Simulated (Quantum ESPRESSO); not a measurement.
**Input and output of a self-consistent single point for KBaLaWO₆ (F-43m, 10 atoms in the cell) (Quantum ESPRESSO)**

Method of the run: PBEsol, GBRV 1.5 ultrasoft (PBESOL) pseudopotentials (plane waves; Quantum ESPRESSO).

Input as run:

```fortran
&CONTROL
   calculation = 'scf'
   prefix = 'scf'
   outdir = './work'
   pseudo_dir = './'
   tprnfor = .true.
   tstress = .true.
/
&SYSTEM
   ibrav = 0
   nat = 10
   ntyp = 5
   ecutwfc = 40
   ecutrho = 320
   occupations = 'fixed'
   nbnd = 44
/
&ELECTRONS
   conv_thr = 1.0d-10
   mixing_beta = 0.7
/
ATOMIC_SPECIES
K     39.0983  k_pbesol_v1.4.uspp.F.UPF
Ba   137.3270  ba_pbesol_v1.uspp.F.UPF
La   138.9055  la_pbesol_v1.uspp.F.UPF
W    183.8400  w_pbesol_v1.2.uspp.F.UPF
O     15.9990  o_pbesol_v1.2.uspp.F.UPF
CELL_PARAMETERS {angstrom}
   0.0000000000     4.3445450000     4.3445450000
   4.3445450000     0.0000000000     4.3445450000
   4.3445450000     4.3445450000     0.0000000000
ATOMIC_POSITIONS {angstrom}
K     2.1722725000    2.1722725000    2.1722725000
Ba    6.5168175000    6.5168175000    6.5168175000
La    0.0000000000    0.0000000000    0.0000000000
W     4.3445450000    4.3445450000    4.3445450000
O     2.3852420959    4.3445450000    4.3445450000
O     4.3445450000    6.3038479041    4.3445450000
O     6.3038479041    4.3445450000    4.3445450000
O     4.3445450000    2.3852420959    4.3445450000
O     4.3445450000    4.3445450000    6.3038479041
O     4.3445450000    4.3445450000    2.3852420959
K_POINTS {automatic}
3 3 3  0 0 0
```

The program printed (abridged):

```
     Message from routine setup:
     using ibrav=0 with symmetry is DISCOURAGED, use correct ibrav instead
     G-vector sticks info
     --------------------
     sticks:   dense  smooth     PW     G-vecs:    dense   smooth      PW
     Sum        2989    1495    421               106907    38013    5601

     bravais-lattice index     =            0
     lattice parameter (alat)  =      11.6107  a.u.
     unit-cell volume          =    1106.7754 (a.u.)^3
     number of atoms/cell      =           10
     number of atomic types    =            5
     number of electrons       =        80.00
     number of Kohn-Sham states=           44
     kinetic-energy cutoff     =      40.0000  Ry
     charge density cutoff     =     320.0000  Ry
     scf convergence threshold =      1.0E-10
     mixing beta               =       0.7000
     number of iterations used =            8  plain     mixing
     Exchange-correlation= SLA  PW   PSX  PSC
                           (   1   4  10   8   0   0   0)

     crystal axes: (cart. coord. in units of alat)
               a(1) = (   0.000000   0.707107   0.707107 )
               a(2) = (   0.707107   0.000000   0.707107 )
               a(3) = (   0.707107   0.707107   0.000000 )

     reciprocal axes: (cart. coord. in units 2 pi/alat)
               b(1) = ( -0.707107  0.707107  0.707107 )
               b(2) = (  0.707107 -0.707107  0.707107 )
               b(3) = (  0.707107  0.707107 -0.707107 )

     ./k_pbesol_v1.4.uspp.F.UPF
     Pseudo is Ultrasoft + core correction, Zval =  9.0
     Using radial grid of  841 points,  6 beta functions with:
     Q(r) pseudized with  6 coefficients,  rinner =    1.500   1.500   1.500
                                                       1.500   1.500

     ./ba_pbesol_v1.uspp.F.UPF
     Pseudo is Ultrasoft + core correction, Zval = 10.0
     Using radial grid of  907 points,  7 beta functions with:
   [... lines left out ...]
         4        W      tau(   4) = (   0.7071068   0.7071068   0.7071068  )
         5        O      tau(   5) = (   0.3882158   0.7071068   0.7071068  )
         6        O      tau(   6) = (   0.7071068   1.0259978   0.7071068  )
         7        O      tau(   7) = (   1.0259978   0.7071068   0.7071068  )
         8        O      tau(   8) = (   0.7071068   0.3882158   0.7071068  )
         9        O      tau(   9) = (   0.7071068   0.7071068   1.0259978  )
        10        O      tau(  10) = (   0.7071068   0.7071068   0.3882158  )

     number of k points=     4
                       cart. coord. in units 2pi/alat
        k(    1) = (   0.0000000   0.0000000   0.0000000), wk =   0.0740741
        k(    2) = (   0.2357023   0.2357023  -0.2357023), wk =   0.5925926
        k(    3) = (   0.4714045   0.0000000   0.0000000), wk =   0.4444444
        k(    4) = (  -0.0000000  -0.4714045   0.4714045), wk =   0.8888889

     Dense  grid:   106907 G-vectors     FFT dimensions: (  72,  72,  72)

     Smooth grid:    38013 G-vectors     FFT dimensions: (  48,  48,  48)

     Initial potential from superposition of free atoms

     starting charge      79.3528, renormalised to      80.0000

     negative rho (up, down):  2.365E-01 0.000E+00
     Self-consistent Calculation

     iteration #  1     ecut=    40.00 Ry     beta= 0.70
     Davidson diagonalization with overlap
     ethr =  1.00E-02,  avg # of iterations =  2.0

     negative rho (up, down):  2.227E-01 0.000E+00

     total energy              =    -580.75624119 Ry
     estimated scf accuracy    <       3.61057495 Ry

     iteration #  2     ecut=    40.00 Ry     beta= 0.70
     Davidson diagonalization with overlap
     ethr =  4.51E-03,  avg # of iterations =  6.5

     negative rho (up, down):  2.173E-01 0.000E+00

     total energy              =    -579.36600047 Ry
     estimated scf accuracy    <      19.31379348 Ry

     iteration #  3     ecut=    40.00 Ry     beta= 0.70
     Davidson diagonalization with overlap
     ethr =  4.51E-03,  avg # of iterations =  3.0

     negative rho (up, down):  2.092E-01 0.000E+00

     total energy              =    -582.69600993 Ry
     estimated scf accuracy    <       0.61535342 Ry

   [... 11 blocks of this kind left out ...]

     iteration # 15     ecut=    40.00 Ry     beta= 0.70
     Davidson diagonalization with overlap
     ethr =  2.14E-12,  avg # of iterations =  4.0

     negative rho (up, down):  2.085E-01 0.000E+00

     total energy              =    -582.78675099 Ry
     estimated scf accuracy    <          9.5E-10 Ry

     iteration # 16     ecut=    40.00 Ry     beta= 0.70
     Davidson diagonalization with overlap
     ethr =  1.19E-12,  avg # of iterations =  4.0

     negative rho (up, down):  2.085E-01 0.000E+00
     End of self-consistent calculation

          k = 0.0000 0.0000 0.0000 (  4693 PWs)   bands (ev):

   -66.5936 -30.7600 -30.7600 -30.7600 -21.8474 -20.1596 -18.1389  -8.8552
    -8.5278  -8.5278  -8.5278  -8.4154  -8.4154  -4.9447  -4.9447  -4.9447
    -3.7867  -3.7867  -3.7867  -3.3406  -3.3406  -3.3406   3.3454   3.3454
     3.9356   4.2189   4.2189   4.2189   6.2487   6.2487   6.2487   6.7932
     6.7932   6.7932   7.2432   7.2432   7.2432   7.7927   7.7927   7.7927
    10.3610  10.3610  10.3610  12.6488

          k = 0.2357 0.2357-0.2357 (  4729 PWs)   bands (ev):

   -66.5936 -30.7605 -30.7605 -30.7603 -21.8454 -20.1601 -18.1391  -9.2774
    -8.8562  -8.8562  -7.9953  -7.9953  -7.9921  -5.1804  -5.1034  -5.1034
    -3.7512  -3.7512  -3.7082  -3.3308  -3.3308  -3.2112   4.0172   4.0172
     4.0908   4.2809   4.2809   4.5320   5.5292   5.7370   5.7370   6.2812
     6.2812   6.5553   6.8636   6.8636   6.9512   7.5234   7.5234   7.5952
    10.8710  10.9330  10.9330  13.0886

   [... 2 blocks of this kind left out ...]

     highest occupied, lowest unoccupied level (ev):     7.7927   10.2403

!    total energy              =    -582.78675099 Ry
     estimated scf accuracy    <          8.6E-11 Ry

     The total energy is the sum of the following terms:
     one-electron contribution =    -167.27869836 Ry
     hartree contribution      =     124.95810134 Ry
     xc contribution           =    -169.64901828 Ry
     ewald contribution        =    -370.81713569 Ry

     convergence has been achieved in  16 iterations

     negative rho (up, down):  2.085E-01 0.000E+00

     Forces acting on atoms (cartesian axes, Ry/au):

     atom    1 type  1   force =     0.00000000   -0.00000000   -0.00000000
     atom    2 type  2   force =     0.00000000    0.00000000    0.00000000
     atom    3 type  3   force =     0.00000000    0.00000000   -0.00000000
     atom    4 type  4   force =    -0.00000000   -0.00000000    0.00000000
     atom    5 type  5   force =     0.02061253    0.00000000    0.00000000
     atom    6 type  5   force =     0.00000000   -0.02061253    0.00000000
     atom    7 type  5   force =    -0.02061253    0.00000000   -0.00000000
     atom    8 type  5   force =     0.00000000    0.02061253    0.00000000
     atom    9 type  5   force =    -0.00000000    0.00000000   -0.02061253
     atom   10 type  5   force =     0.00000000    0.00000000    0.02061253

     Total force =     0.050490     Total SCF correction =     0.000019

     negative rho (up, down):  2.085E-01 0.000E+00
          total   stress  (Ry/bohr**3)                   (kbar)     P=      -65.27
  -0.00044369  -0.00000000   0.00000000          -65.27       -0.00        0.00
  -0.00000000  -0.00044369   0.00000000           -0.00      -65.27        0.00
   0.00000000   0.00000000  -0.00044369            0.00        0.00      -65.27

   JOB DONE.
```

The run converged in 16 iterations.

The starting cell comes from a database of computed structures (which also holds hypothetical and non-ambient phases and stackings), without a prior relaxation at this level. Spin-orbit coupling is off. With a pressure of about -7 GPa the cell is away from its equilibrium volume at this level.

Cost on one core of a shared machine: roughly 4 min.
